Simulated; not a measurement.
How far PBE and r2SCAN part for AlP, x(In) = 0.5, 4 atoms, R3m

Take AlP in the zinc blende structure (space group F-43m, No. 216; a = 5.508 Å) as the base.

(Cell as relaxed with PBE.)

Levels (PAW): PBE (420 eV, no spin-orbit coupling); r2SCAN (500 eV, spin-orbit coupling left out).

Each level relaxes its own structure.

| base | PBE | r2SCAN |
|---|---|---|
| volume per atom | 20.88 Å³ | 20.56 Å³ |
| lattice parameter a | 5.508 Å | 5.479 Å |
| band gap | 1.63 eV | 1.93 eV |

Perturbation: a fraction x = 0.5 of the Al sites is given to In, ordered in a cell of 4 atoms (starting symmetry R3m) and fully relaxed.

```tsv
quantity	PBE	r2SCAN
valence-band top at Γ (three highest levels, from the VBM)	0.00, 0.00, -0.29 eV	0.00, 0.00, -0.30 eV
band gap	1.41 eV	1.68 eV
mixing energy	+30 meV/atom	+29 meV/atom
```

PBE's band gap lies 0.279 eV below r2SCAN's; PBE's mixing energy lies 1 meV/atom above r2SCAN's. Neither level is exact; r2SCAN is the comparison here, not a measurement.

These are small ordered cells, not random alloys; other orderings at the same x differ. Stability against distortions was not tested.
